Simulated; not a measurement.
Base system: BeO in the wurtzite structure (space group P6_3mc, No. 186; a = 2.712 Å, c = 4.404 Å).

(Cell as relaxed with PBE.)

Levels (PAW, earlier PAW set): PBE (420 eV, spin-orbit coupling left out); r2SCAN (500 eV, no spin-orbit coupling).

Each level relaxes its own structure.

```tsv
base	PBE	r2SCAN
volume per atom	7.01 Å³	6.85 Å³
lattice parameter a	271.2 pm	269.0 pm
band gap	7.46 eV	8.55 eV
```

Now apply this change: a hydrostatic pressure of 5 GPa.

| quantity | PBE | r2SCAN |
|---|---|---|
| lattice parameter a | 269.1 pm | 267.1 pm |
| electron mass | 0.55 mₑ along c, 0.62 mₑ across (at Γ) | 0.55 mₑ along c, 0.63 mₑ across (at Γ) |
| band gap | 7.69 eV | 8.79 eV |

PBE's lattice parameter a lies 2.0 pm above r2SCAN's (0.7 %); PBE's band gap lies 1.10 eV below r2SCAN's. Neither level is exact; r2SCAN is the comparison here, not a measurement.

Load acts through the strain it causes; cell and atoms are relaxed under it. Masses are band curvatures over ±0.01 Å⁻¹ around the edge. Whether these cells are dynamically stable was not tested. No other phases were tried under pressure.
